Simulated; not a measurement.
LiNbO$_{3}$ (R-3c), the program with PBEsol, rigid bands: N_v = 5.41e20 cm⁻³ at 300 K and a hole conductivity mass of 2.84 mₑ along y (a = (2.59, 1.50, 4.55) Å; b = (-2.59, 1.50, 4.55) Å; c = (0.00, -2.99, 4.55) Å).

**Question.** For 1e17 holes per cm³ at 300 K, place the Fermi level, estimate the Seebeck coefficient of a parabolic band with constant τ, and give mobility and conductivity for τ = 10 fs.

**Answer.** The level lies k_BT ln(N_v/p) = 0.222 eV above the valence-band maximum. S ≈ +(k_B/e)[ln(N_v/p) + 5/2] = 956 μV/K, against 943 μV/K from the full bands (mean over directions). μ = eτ/m = 6.19 cm²/(V·s) and σ = peμ = 0.0992 S/cm. τ is assumed, not computed.

Band transport and this doping are assumed; polarons and phonon drag are left out. Spin-orbit coupling is left out; where it splits the top of the valence band, N_v and the p-type Seebeck coefficient come out somewhat high without it.

Formula and space group known from diffraction (Crystallography Open Database), not checked to be the room-temperature form: LiNbO3 (R-3c).
